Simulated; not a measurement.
## Response to strain in AlN

Start from AlN in the rock salt structure (space group Fm-3m, No. 225; a = 4.0706 Å; a model cell, its experimental status unchecked). Axes: x, y, z lie along the cube axes.

Strains are applied to the cell and any free atomic positions relax; under biaxial strain the out-of-plane vector relaxes too.

Levels (PAW): PBE (420 eV, spin-orbit coupling left out); PBEsol (420 eV, spin-orbit coupling left out).

The base cell above is that of PBE; each level relaxes its own structures.

```csv
case,"shift of the gap caused by the change, PBE","shift of the gap caused by the change, PBEsol"
"biaxial strain +3.56 %, plane normal [001], relaxed out of plane",-0.82 eV,-0.84 eV
"biaxial strain −1.18 %, plane normal [111], relaxed out of plane",+0.11 eV,+0.09 eV
isotropic strain −4.25 %,+0.65 eV,…
uniaxial strain ε_zz = +0.68 %,-0.12 eV,…
```

Question: Some entries are withheld; estimate them.

Answer: 
- isotropic strain −4.25 %, shift of the gap caused by the change, PBEsol: +0.33 eV
- uniaxial strain ε_zz = +0.68 %, shift of the gap caused by the change, PBEsol: -0.12 eV

The two levels differ by at most about 0.31 eV. They put the cases in the same order.

Whether these cells are dynamically stable was not tested. The base started in P3_121 and relaxed to Fm-3m at this level. This is not the structure that AlN has at room temperature and ambient pressure.
